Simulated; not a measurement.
The reference is KI in the rock salt structure (space group Fm-3m, No. 225; a = 7.006 Å). Axes: x, y, z lie along the cube axes.

Calculations: PBEsol, scalar-relativistic without spin-orbit coupling.

For the base:

The pressure is 0.01 GPa and the shortest interatomic distance is 3.503 Å. The band gap is 3.87 eV and the gap character is direct at Γ.

It is then changed as follows: biaxial strain +1.00 %, plane normal [001], relaxed out of plane (Cartesian); in-plane vectors clamped, the third vector and the atoms free.

### Question
What does the calculation give for the pressure after the change?

### Answer
The pressure (mean of the normal stresses, compression positive) drops by 0.20 GPa, from 0.01 GPa to -0.19 GPa.

### Question
How does this affect the shortest interatomic distance?

### Answer
The shortest interatomic distance shrinks by 0.0074 Å, from 3.503 Å to 3.495 Å.

### Question
Estimate the effect on the band gap.

### Answer
The band gap decreases by 0.04 eV to 3.83 eV.

### Question
What happens to the gap character?

### Answer
The gap character is still direct at Γ.

With I present, leaving out spin-orbit coupling can change the band edges. No phonon test of stability was made. k-point labels follow each cell's own Brillouin zone.
